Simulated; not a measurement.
Start of a relaxation of (Al,Rh)2O3 alloy cell Al7Rh5O18 (corundum start), prepared with a machine-learned potential:

```xyz
30
Lattice="4.9836 0.0000 0.0000 -2.4918 4.3159 0.0000 0.0000 0.0000 13.5099" Properties=species:S:1:pos:R:3 pbc="T T T"
Rh     2.4918     4.3159    11.4657
Al     2.4918     1.4386     2.5482
Al     0.0000     2.8773     6.9526
Rh     2.4918     4.3159     4.6893
Al     2.4918     1.4386     9.0989
Al     0.0000     2.8773     0.4141
Al     2.4918     4.3159     2.0540
Al     2.4918     1.4386     6.4169
Rh     0.0000     2.8773    11.0896
Rh     2.4918     4.3159     8.6741
Rh     2.4918     1.4386    13.3972
Al     0.0000     2.8773     4.2578
O     -1.4669     2.7840     5.5981
O      3.4254     0.0845    10.0409
O      0.8967     1.4392     1.2589
O      0.6526     4.1943     5.5981
O      0.8523     1.3072    10.0409
O      3.2898     2.8198     1.2589
O      3.9614     1.5426     7.7730
O      1.4706     2.9147    12.5227
O     -0.9014     4.3064     3.3367
O      1.6669     2.6593     7.7730
O     -0.7677     4.1322    12.5227
O      4.1966     1.3820     3.3367
O      1.8471     0.1139     7.7730
O     -0.7029     1.5850    12.5227
O      1.6884     2.9434     3.3367
O      0.8142     1.6536     5.5981
O      3.1977     2.9242    10.0409
O      3.2889     0.0569     1.2589
```

These are PBE (plane waves to 420 eV, PAW) values and carry that method's errors. Scalar-relativistic, without spin–orbit coupling. Its k-point mesh 5×5×2, Fermi–Dirac width 0.01 eV.

Held fixed: nothing of the cell; free forces relaxed under 0.03 eV/Å.

Problem. What does it relax into, and how much energy is released?

Solution. The energy falls by 0.106 eV, and the end has space group P3, which the start had and the run cannot lower.

```xyz
30
Lattice="4.9636 0.0000 0.0000 -2.4818 4.2986 0.0000 0.0000 0.0000 13.5788" Properties=species:S:1:pos:R:3 pbc="T T T"
Rh     2.4818     4.2986    11.5088
Al     2.4818     1.4329     2.5604
Al     0.0000     2.8657     7.0102
Rh     2.4818     4.2986     4.6908
Al     2.4818     1.4329     9.1253
Al     0.0000     2.8657     0.3607
Al     2.4818     4.2986     2.0711
Al     2.4818     1.4329     6.4701
Rh     0.0000     2.8657    11.1363
Rh     2.4818     4.2986     8.7742
Rh     2.4818     1.4329    13.4576
Al     0.0000     2.8657     4.3273
O     -1.4667     2.7837     5.6364
O      3.4128     0.0928    10.0982
O      0.9007     1.4436     1.2519
O      0.6623     4.1769     5.6364
O      0.8558     1.2966    10.0982
O      3.2817     2.7967     1.2519
O      3.9430     1.5317     7.8193
O      1.4619     2.9138    12.5653
O     -0.8989     4.2801     3.3585
O      1.6657     2.6489     7.8193
O     -0.7726     4.1078    12.5653
O      4.1882     1.3801     3.3585
O      1.8368     0.1181     7.8193
O     -0.6893     1.5757    12.5653
O      1.6743     2.9370     3.3585
O      0.8044     1.6366     5.6364
O      3.1768     2.9092    10.0982
O      3.2630     0.0582     1.2519
```
